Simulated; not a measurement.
```
CELL_PARAMETERS angstrom
      3.11347     0.00000     0.00000
      0.00000     4.40308     0.00000
      0.00000     0.00000    28.77598
ATOMIC_POSITIONS crystal
  B  0.00000 0.95444 0.99733
  P  0.50000 0.21220 0.00472
  B  0.50000 0.45359 0.06048
  P  0.00000 0.70816 0.05695
  B  0.00000 0.95397 0.11426
  P  0.50000 0.20800 0.11603
  B  0.50000 0.45290 0.17213
  P  0.00000 0.70731 0.17109
  B  0.00000 0.95307 0.22766
  P  0.50000 0.20749 0.22838
  B  0.50000 0.45307 0.28482
  P  0.00000 0.70749 0.28410
  B  0.00000 0.95290 0.34035
  P  0.50000 0.20731 0.34139
  B  0.50000 0.45397 0.39822
  P  0.00000 0.70800 0.39645
  B  0.00000 0.95359 0.45199
  P  0.50000 0.20816 0.45553
  B  0.50000 0.45444 0.51515
  P  0.00000 0.71220 0.50776
  Al 0.00000 0.05583 0.56862
  N  0.50000 0.29930 0.56570
  Al 0.50000 0.55694 0.62009
  N  0.00000 0.80444 0.62211
  Al 0.00000 0.05582 0.67561
  N  0.50000 0.30559 0.67448
  Al 0.50000 0.55552 0.72885
  N  0.00000 0.80543 0.72956
  Al 0.00000 0.05552 0.78362
  N  0.50000 0.30543 0.78292
  Al 0.50000 0.55582 0.83687
  N  0.00000 0.80559 0.83799
  Al 0.00000 0.05694 0.89239
  N  0.50000 0.30444 0.89037
  Al 0.50000 0.55583 0.94385
  N  0.00000 0.79930 0.94678
```

Levels used, each named beside its values: PBE (plane waves to 420 eV, PAW); HSE06 (plane waves to 420 eV, PAW). Geometries and values that name no level are of the first. No spin–orbit coupling; PBE gaps are too small against experiment. Its k-point mesh 8×6×1, Fermi–Dirac width 0.01 eV. HSE06 ran on meshes of its own (6×5×6); its edges and gaps are taken over the mesh and over extra points off it, mostly where PBE has its edges.

This cell holds two materials in layers. Name them, and give its gap and band alignment.

A (110) superlattice of 10 layers of BP and 8 of AlN (both in the zinc blende type), in-plane lattice that of AlN; the cell holds B10P10Al8N8 (AlN held in this type, which need not be the stable form). Offsets are the edge of AlN less that of BP.
- strain of bulk BP held on this lattice, in plane and along the normal = -3.19 %, then +0.96 %
- PBE gap of the superlattice over the mesh and listed points off it = 0.53 eV
- valence offset, AlN less BP (PBE) = -2.97 eV
- conduction offset, AlN less BP (PBE) = -0.28 eV
- alignment (PBE) = type II (staggered)
- valence offset, AlN less BP (HSE06 edges on the PBE line-up) = -3.49 eV
- conduction offset, AlN less BP (HSE06 edges on the PBE line-up) = -0.28 eV
- alignment (HSE06 edges on the PBE line-up) = type II (staggered)
